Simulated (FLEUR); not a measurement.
Input and output of a self-consistent single point for CaSi₃Pt (I4mm, 5 atoms in the cell) (FLEUR).

Level of theory: FLEUR with LDA (Perdew-Zunger), all-electron FLAPW (FLEUR), scalar-relativistic valence.

The change in words: lattice scaled by 0.98. Reference geometry:
```yaml
crystal:
  lattice:
    - [-2.11513, 2.11513, 4.92165]
    - [2.11513, -2.11513, 4.92165]
    - [2.11513, 2.11513, -4.92165]
  atoms:
    - { symbol: Ca, position: [0.00201, 0.00201, 0.00000] }
    - { symbol: Si, position: [0.40241, 0.40241, 0.00000] }
    - { symbol: Si, position: [0.26136, 0.76136, 0.50000] }
    - { symbol: Si, position: [0.76136, 0.26136, 0.50000] }
    - { symbol: Pt, position: [0.64427, 0.64427, 0.00000] }
```

Reference input (self-consistent single point, DFT, LDA (Perdew-Zunger), all-electron FLAPW (FLEUR), scalar-relativistic valence): Kmax = 4 1/bohr; GmaxXC = 16 1/bohr; xcFunctional = pz; jspins = 1; l_soc = F; mode = hist; fermiSmearingEnergy = 0.00499791 Htr; mesh (inpgen div1-3) = 9 9 9; inpgen gamma flag = false; Gmax = 16 1/bohr; numbands = 0; maxIterBroyd = 15. This run's input differs from it in these lines:

```diff
@@ -3,5 +3,5 @@
 &input film=f /
--3.9970164180 3.9970164180 9.3005705813
-3.9970164180 -3.9970164180 9.3005705813
-3.9970164180 3.9970164180 -9.3005705813
+-3.9170753337 3.9170753337 9.1145591696
+3.9170753337 -3.9170753337 9.1145591696
+3.9170753337 3.9170753337 -9.1145591696
 1.0
@@ -47,5 +47,5 @@
          <bravaisMatrix>
-            <row-1>   -3.9970164179999998     3.9970164179999998     9.3005705813000006</row-1>
-            <row-2>    3.9970164179999998    -3.9970164179999998     9.3005705813000006</row-2>
-            <row-3>    3.9970164179999998     3.9970164179999998    -9.3005705813000006</row-3>
+            <row-1>   -3.9170753337000002     3.9170753337000002     9.1145591695999997</row-1>
+            <row-2>    3.9170753337000002    -3.9170753337000002     9.1145591695999997</row-2>
+            <row-3>    3.9170753337000002     3.9170753337000002    -9.1145591695999997</row-3>
          </bravaisMatrix>
```

Output (repeated stretches shortened):

```
 Iteration:     1   Distance:      14.17313383 me/bohr^3
 Iteration:     2   Distance:      11.48226384 me/bohr^3
 Iteration:     3   Distance:       5.53658227 me/bohr^3
 Iteration:     4   Distance:       4.19228183 me/bohr^3
 Iteration:     5   Distance:       1.10154888 me/bohr^3
   [... 12 lines left out ...]
 Iteration:    18   Distance:       0.00010717 me/bohr^3
 Iteration:    19   Distance:       0.00003401 me/bohr^3
 Iteration:    20   Distance:       0.00001351 me/bohr^3
 Iteration:    21   Distance:       0.00000526 me/bohr^3
 Reset of history
 Run finished successfully
 Stop message:
   Structural relaxation: new displacements generated

[file out, last iteration]
             iter=     22
[...]
          total density-effective poten   -3.4832691060E+04
          total charge density-energy d   -4.4123364420E+02
 Updated energy parameters for spin:           1
[...]
 fermi energy and band-weighting factors:

[...]
FERMIE:
          first approx. to ef    (T=0)  :   0.368429 htr   (energy of the highest occ. eigenvalue)
          number of occ. states  (T=0)  :       1420
          first approx. to seigv (T=0)  : -10.192352 htr
          sum of weights of occ. states :  19.004115
          sum of semicore charge        :   0.000000 e
FERHIS:  Fermi-Energy by histogram:
          bandgap                     :   0.000361 htr
   [... lines left out ...]
          charge neutrality (T=0)     :   0.008230    (zero if the highest occ. eigenvalue is "entirely" occupied)
     EF_NEWTON:  Adjust Fermi-Energy by Newton-Method.
 Direct bandgap for spin            1 :    1.4017215935956895E-002  Htr
 ---->    free energy=                    -19982.4818066442 htr
   [... lines left out ...]
 TOTAL FORCE FOR ATOM TYPE=  2  X=  0.000   Y=  0.000   Z=  7.336
                       FX_TOT= 0.000000 FY_TOT= 0.000000 FZ_TOT=-0.000185
 TOTAL FORCE FOR ATOM TYPE=  3  X=  0.000   Y=  3.917   Z= -4.350
                       FX_TOT= 0.000000 FY_TOT= 0.000000 FZ_TOT= 0.003306
 TOTAL FORCE FOR ATOM TYPE=  4  X=  0.000   Y=  0.000   Z= -6.485
                       FX_TOT= 0.000000 FY_TOT= 0.000000 FZ_TOT=-0.004990
```

The run converged in 21 iterations. FLEUR gives forces in its relaxation mode, with a further iteration, so its stop message speaks of a relaxation. Against the reference run the free energy drops by 1.5 meV/atom and the largest force goes from 0.074 to 0.257 eV/Å.

The starting cell comes from a database of computed structures (which also holds hypothetical and non-ambient phases and stackings), without a prior relaxation at this level. For this run, on top of that: lattice scaled by 0.98. Spin-orbit coupling is off. Spin polarisation is off. Values depend on the basis (sphere radii, cutoffs, local orbitals), which need not be converged. The log's line on a gap gives a spacing of levels on this mesh, which the program prints for metals too.

Cost on one core of a shared machine: roughly 6 min.
